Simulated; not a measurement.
The starting structures come from a database of crystals and need not be the phases stable at ambient conditions.

 Where the default PAW files enter, the runs use the earlier of the program's two default sets.

Here is the system:

```
LiNbO3
1.0
    5.26944     0.00000     0.00000
    2.63472     4.87763     0.00000
    2.63472     1.42318     4.33587
Li Nb O
2 2 6
Cartesian
  2.63472   1.57520   1.08397
  7.90416   4.72561   3.25191
  5.26944   3.15041   2.16794
  0.00000   0.00000   0.00000
  6.26967   3.84272   0.56208
  4.26921   2.45809   3.77379
  5.90370   4.72561   3.25191
  4.63518   1.57520   1.08397
  3.63495   4.18532   1.60586
  6.90393   2.11549   2.73002
```

Space group of this cell: R-3c, the paraelectric high-temperature phase (at room temperature LiNbO3 is ferroelectric, R3c). The cell is taken as given; by r2SCAN its mean pressure is -9.4 GPa.

Calculation: r2SCAN (plane waves, PAW).

The current runs along the normal of the first two printed vectors; no spin-orbit coupling. Scaled by the factor s: the length along the current (ions clamped). Meshes 8×8×8 and 8×6 across the current in all rows.

```
s     mean pressure (GPa)  band gap (eV)
----  -------------------  -------------
0.97                 -3.2              ?
1.00                 -9.4           2.81
1.03                -14.5           2.69
```

Take the slope of the band gap against ln s from the two given rows, extrapolate to s = 0.97, and say what the run there gives.

Slope = (2.69 − 2.81) / ln 1.03 = -4.06 eV. The line gives 2.81 + (-4.06) × ln 0.97 = 2.93 eV. The run gives 2.88 eV, a little under the line: the gap still widens, but by less than predicted.
